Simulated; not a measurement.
A user runs the unnamed code on HfMg₆Mn (Amm2, 8 atoms in the cell) and asks whether the run is sound. The aim is a self-consistent single point with DFT, PBEsol, plane waves, PAW files made with PBE.

Cell that was meant: a = 4.9874 Å, b = 6.3330 Å, c = 6.3330 Å, α = 57.96°, β = 90.00°, γ = 90.00°.

Part of the input:

Unnamed-code input:
```yaml
    - { symbol: Mn, position_ang: [2.493715, -0.000000, 1.778944], spin: 4.0 }
kpoints:
  mp_grid:
    grid: [1, 1, 1]
hamiltonian:
  xc: pbesol
  pseudopotentials:
```

The program printed (abridged):

```
WARN basis.ecutwfc = 420 eV, the default
WARN dft: RAYON_NUM_THREADS=1 ignored (pool sized by the plan → 1); use --threads N
   [... lines left out ...]
Initial density: superposition of atomic densities (chi_scale 0.1, normalization cell)
Starting moments: Σ|m| = 5 μB on 2 of 8 sites
Initial wavefunctions: pseudopotential atomic-orbital guess
Eigensolver: davidson
Functional: x = pbesol(κ = 0.804, μ = 0.12345679012345678), c = pbesol(β = 0.046)
iter 1 solved again at ethr=2.63e-3 eV; its pass at ethr=3.10e-3 eV (dr2=2.66e0 eV) is discarded
SCF iter   1: F=—  HF=-30937.975241 eV  |F-HF|=—  |Δ(HF+E_count)|=         —  Δρ=2.27e-2 (↑2.27e-2 ↓2.02e-2)  dr2=2.66e0  dr2_m=4.32e-1  M=3.202 μB ∫|m|=4.296 μB  β_m=0.30  ethr=2.63e-3  ⟨swp⟩=1.0  Hψ=630  notcnv=0
Mixer restart at iter 1: flushing history
all-band conjugate gradients solve this SCF's bands
preconditioner: auto → Resta (q_TF=auto, 2.503 Å⁻¹)
   [... lines left out ...]
SCF iter  16: F=—  HF=-30937.389815 eV  |F-HF|=—  |Δ(HF+E_count)|=   4.51e-6  S|Δr|=    0.00e0  Δρ=1.79e-5 (↑1.79e-5 ↓1.45e-5)  dr2=1.56e-6  dr2_m=8.89e-8  M=3.422 μB ∫|m|=5.052 μB  β_m=0.88  ethr=8.09e-9  ⟨swp⟩=2.0  Hψ=151  notcnv=0  defer=5
SCF iter  17: F=-30937.389815 eV  HF=-30937.389815 eV  |F-HF|=1.71e-9  |Δ(HF+E_count)|=   2.35e-7  S|Δr|=    0.00e0  Δρ=2.77e-6 (↑2.77e-6 ↓2.56e-6)  dr2=2.64e-8  dr2_m=7.43e-9  M=3.421 μB ∫|m|=5.053 μB  ethr=9.90e-11  ⟨swp⟩=9.5  Hψ=606  notcnv=0
SCF 1 converged in 17 iterations: F = -30937.389815 eV  dr2 = 2.64e-8
WARN: the starting moments were not kept: 1 of 2 ended reversed and 1 kept their direction, counting a site from 0.1 μB …
   [... lines left out ...]
Absolute magnetization: 5.0539 μB (∫|ρ↑−ρ↓|, with the PAW one-centre terms)
Free energy (F): -30937.389815 eV
Fermi energy:    7.187729 eV
   [... lines left out ...]
  atom   8  Mn     0.00000000     0.00000000     0.25678234
--- Stress (GPa, compression-positive) ---
      -11.722651       0.000000       0.000000
        0.000000       4.462232       0.000000
        0.000000       0.000000       4.734564
  P = ⅓ Tr σ = -0.8420 GPa (-8.420 kbar)
  The stress holds the Pulay correction. Without it, at fixed plane waves, as pw.x and ABINIT print it: P = -0.8701 GPa
```

**Question.** Is anything amiss in this input, and did it matter?

**Answer.** The run is not sound. The fault is a single k-point for a small metallic cell. One k-point cannot sample the Fermi surface of a small cell. To fix it, use a converged k-point mesh. The run converged in 17 iterations without an error; against the sound input the free energy goes up by 74.7 meV/atom, the pressure goes from -1.57 to -0.84 GPa, the largest force goes from 0.091 to 0.386 eV/Å and the size of the net moment hardly changes (0.41 to 0.43 μB/atom).

An input that runs soundly differs in these lines (not the only fix; some lines may just follow from the change or write a value another way):
```diff
-    grid: [1, 1, 1]
+    grid: [4, 3, 3]
```

With that input, the run converged in 18 iterations: free energy E − TS (on the zero of these files) -30937.9875 eV; Fermi level (on the code's own zero) 8.06 eV; pressure -1.57 GPa; largest force (vector length) 0.091 eV/Å; size of the cell's spin moment 3.27 μB (DFT, PBEsol, plane waves, PAW files made with PBE).

On the sound input: the starting cell comes from a database of computed structures (which also holds hypothetical and non-ambient phases and stackings), without a prior relaxation at this level. With one Mn atom in the cell, the Mn moments can only be parallel from cell to cell. The program warned that a starting moment was not kept: Hf, started parallel to Mn, ended with a small moment opposite to it (-0.21 against 3.74 μB). The unnamed code's pressure includes its estimate of the finite-basis (Pulay) stress. Without a gap this mesh is coarse (it stands for a supercell whose shortest vector is 18 Å).
